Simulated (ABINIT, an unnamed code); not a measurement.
An unnamed-code input for a self-consistent single point of HfNi₃ (P6_3/mmc, 8 atoms in the cell) (DFT, PBEsol, plane waves, PAW files made with PBE):

Unnamed-code input:
```yaml
crystal:
  lattice:
    - [5.283202, 0.000000, 0.000000]
    - [-2.641601, 4.575388, 0.000000]
    - [0.000000, 0.000000, 4.304470]
  atoms:
    - { symbol: Hf, position: [0.333333, 0.666667, 0.750000] }
    - { symbol: Hf, position: [0.666667, 0.333333, 0.250000] }
    - { symbol: Ni, position: [0.157175, 0.314350, 0.250000] }
    - { symbol: Ni, position: [0.842825, 0.685650, 0.750000] }
    - { symbol: Ni, position: [0.842825, 0.157175, 0.750000] }
    - { symbol: Ni, position: [0.157175, 0.842825, 0.250000] }
    - { symbol: Ni, position: [0.685650, 0.842825, 0.250000] }
    - { symbol: Ni, position: [0.314350, 0.157175, 0.750000] }
basis:
  ecutwfc: 420.0
kpoints:
  mp_grid:
    grid: [5, 5, 6]
hamiltonian:
  xc: pbesol
  pseudopotentials:
    paw: { folder: ./paw }
    kind: paw
scf:
  occupations:
    method: fermi_dirac
    width: 0.1
output:
  forces: true
  eigenvalues: true
  stress: true
```

Question: Translate this input to ABINIT.

Answer: This is the input that was run; spellings and numerical settings could be chosen otherwise.

```
# HfNi3, PseudoDojo nc-sr-04 PBEsol standard
pp_dirpath "./"
pseudos "Hf.upf, Ni.upf"
acell 5.2832024934 5.2832024934 4.3044700000 Angstrom
rprim
         1.0000000000   -0.0000000217    0.0000000000
        -0.4999999812    0.8660254146    0.0000000000
         0.0000000000    0.0000000000    1.0000000000
natom 8
ntypat 2
znucl 72 28
typat 1 1 2 2 2 2 2 2
xcart
         0.0000000661    3.0502583818    3.2283525000
         2.6416012798    1.5251291336    1.0761175000
         0.0000000312    1.4382730835    1.0761175000
         2.6416013147    3.1371144319    3.2283525000
         4.0376214812    0.7191364542    3.2283525000
        -1.3960201353    3.8562510612    1.0761175000
         1.3960203024    3.8562510007    1.0761175000
         1.2455810434    0.7191365147    3.2283525000
      Angstrom
ecut 98 Ry
occopt 3
tsmear 0.1 eV
nband 82
kptopt 1
ngkpt 5 5 6
nshiftk 1
shiftk 0 0 0
nstep 60
toldfe 1.0e-09
prtwf 0
prtden 0
prtvol 1
enunit 1
```

Basis settings and potentials, where a program has them, do not carry over. This input uses DFT, PBEsol, plane waves, norm-conserving pseudopotentials (PseudoDojo nc-sr-04 PBEsol standard).

The starting cell comes from a database of computed structures (which also holds hypothetical and non-ambient phases and stackings), without a prior relaxation at this level. Its lattice was rescaled by a random factor within 2.5 % of one.
